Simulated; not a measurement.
The parent structure is TlBiS₂ (space group R-3m, No. 166).

```xyz
4
Lattice="2.0786 1.2001 7.4447 -2.0786 1.2001 7.4447 0.0000 -2.4002 7.4447" Properties=species:S:1:pos:R:3 pbc="T T T"
Tl     0.0000     0.0000    11.1671
Bi     0.0000     0.0000     0.0000
S      0.0000     0.0000     5.8776
S      0.0000     0.0000    16.4566
```

Cartesian axes are those of the cell as printed.

Method: plane-wave PAW DFT at the PBE level (unnamed code 420 eV), no spin-orbit coupling.

The change: every lattice vector is shortened by 3.00 %, atoms relaxed at fixed cell.

Q: Predict the stress tensor and what it implies for the stiffness.

A: Stress of the strained cell less that of the base (GPa, compression positive):
```
   4.72    0.00    0.00
   0.00    4.72    0.00
   0.00    0.00    4.32
```

Then B = −ΔP/(ΔV/V₀) with ΔV/V₀ = -0.0873 gives secant stiffness values (nonlinear terms included at this strain): B (at held cell shape, above the free-shape value) ≈ 53 GPa.

As a check, the harmonic strain energy −½ V₀ Δσ:ε is 36 meV/atom; the computed energy rise is 32 meV/atom.

Whether these cells are dynamically stable was not tested.
